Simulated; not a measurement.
Band offset of ZnTe/CdTe (001) on CdTe by the potential line-up, from a (001) superlattice of 6 double layers of ZnTe and 6 of CdTe (both in the zinc blende type), in-plane lattice that of CdTe; the cell holds Zn6Te12Cd6. Offsets are the edge of CdTe less that of ZnTe.

Calculation: PBE (plane waves to 420 eV, PAW). No spin–orbit coupling; with elements this heavy it can move edges by tenths of an eV. Its k-point mesh 5×5×1, Fermi–Dirac width 0.01 eV.

| quantity (eV) | ZnTe | CdTe |
|---|---|---|
| valence edge over the bulk's mean potential (PBE) | 0.486 | -0.177 |
| conduction edge over the same (PBE) | 0.976 | 0.409 |

In the superlattice the mean electrostatic potential energy in CdTe lies +0.442 eV against that in ZnTe (PBE).

### Question
Work out the offsets and the type of alignment.

### Answer
Valence: -0.177 − (0.486) + (+0.442) = -0.221 eV. Conduction: 0.409 − (0.976) + (+0.442) = -0.125 eV. The junction is type II (staggered).
